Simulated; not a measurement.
**(CdTe)6/(HgTe)6 zinc blende (001) superlattice on InSb -1.0%**

A (001) superlattice of 6 double layers of CdTe and 6 of HgTe (both in the zinc blende type), in-plane lattice that of InSb strained by -1 %; the cell holds Cd6Te12Hg6.

Values marked by level come from PBE (plane waves to 420 eV, PAW); r2SCAN (plane waves to 500 eV, PAW). Geometries and values that name no level are of the first. Scalar-relativistic, without spin–orbit coupling; with elements this heavy it can move edges by tenths of an eV. Its k-point mesh 7×7×1, Fermi–Dirac width 0.01 eV.

The period comes out as 40.33 Å and the in-plane lattice vector comes out as 4.650 Å. The strain of bulk CdTe held on this lattice, in plane and along the normal comes out as -0.64 %, then +0.82 % and the PBE gap of the superlattice over the mesh and listed points off it comes out as under 0.05 eV, a closing that PBE's small gaps can cause. The r2SCAN gap of the superlattice over the mesh and listed points off it comes out as under 0.05 eV.

```yaml
crystal:
  lattice:
    - [4.64951, 0.00000, 0.00000]
    - [0.00000, 4.64951, 0.00000]
    - [0.00000, 0.00000, 40.32572]
  atoms:
    - { symbol: Cd, position: [0.00000, 0.00000, 0.00012] }
    - { symbol: Te, position: [0.50000, 0.00000, 0.04153] }
    - { symbol: Cd, position: [0.50000, 0.50000, 0.08303] }
    - { symbol: Te, position: [0.00000, 0.50000, 0.12442] }
    - { symbol: Cd, position: [0.00000, 0.00000, 0.16586] }
    - { symbol: Te, position: [0.50000, 0.00000, 0.20728] }
    - { symbol: Cd, position: [0.50000, 0.50000, 0.24869] }
    - { symbol: Te, position: [0.00000, 0.50000, 0.29013] }
    - { symbol: Cd, position: [0.00000, 0.00000, 0.33152] }
    - { symbol: Te, position: [0.50000, 0.00000, 0.37302] }
    - { symbol: Cd, position: [0.50000, 0.50000, 0.41443] }
    - { symbol: Te, position: [0.00000, 0.50000, 0.45585] }
    - { symbol: Hg, position: [0.00000, 0.00000, 0.49782] }
    - { symbol: Te, position: [0.50000, 0.00000, 0.53973] }
    - { symbol: Hg, position: [0.50000, 0.50000, 0.58152] }
    - { symbol: Te, position: [0.00000, 0.50000, 0.62349] }
    - { symbol: Hg, position: [0.00000, 0.00000, 0.66535] }
    - { symbol: Te, position: [0.50000, 0.00000, 0.70728] }
    - { symbol: Hg, position: [0.50000, 0.50000, 0.74920] }
    - { symbol: Te, position: [0.00000, 0.50000, 0.79106] }
    - { symbol: Hg, position: [0.00000, 0.00000, 0.83303] }
    - { symbol: Te, position: [0.50000, 0.00000, 0.87482] }
    - { symbol: Hg, position: [0.50000, 0.50000, 0.91673] }
    - { symbol: Te, position: [0.00000, 0.50000, 0.95870] }
```
